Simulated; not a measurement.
Start from HfO2 in the fluorite structure (space group Fm-3m, No. 225; a = 5.0976 Å). Axes: x, y, z lie along the cube axes.

Perturbation: tensile biaxial strain of 0.34 % in the plane normal to [001], as in epitaxy on a mismatched substrate; the out-of-plane cell vector and the atoms relax.

Levels (PAW): PBE (420 eV, scalar-relativistic without spin-orbit coupling); PBE+SOC (420 eV, noncollinear with spin-orbit coupling).

The geometry is relaxed with PBE.

- PBE pressure: -1.36 GPa
- PBE lowest conduction level above the VBM at special points: M 3.70 eV; X 3.70 eV; Γ 3.78 eV; S 4.20 eV
- PBE gap character: direct at M
- PBE width of the top valence band: 1.84 eV

With PBE+SOC at the same geometry, the pressure drops by 0.215 GPa to -1.57 GPa; the lowest conduction level above the VBM at special points is still M 3.70 eV; X 3.70 eV; Γ 3.78 eV; S 4.20 eV; the gap character is still direct at M; the width of the top valence band falls by 0.11 eV to 1.73 eV.

Single points use the geometry relaxed with PBE. Differences between runs with and without spin-orbit coupling are approximate. Spin-orbit coupling, missing from the scalar runs, can matter with Hf. Whether these cells are dynamically stable was not tested. This is not the structure that HfO2 has at room temperature and ambient pressure. k-point labels follow each cell's own Brillouin zone.
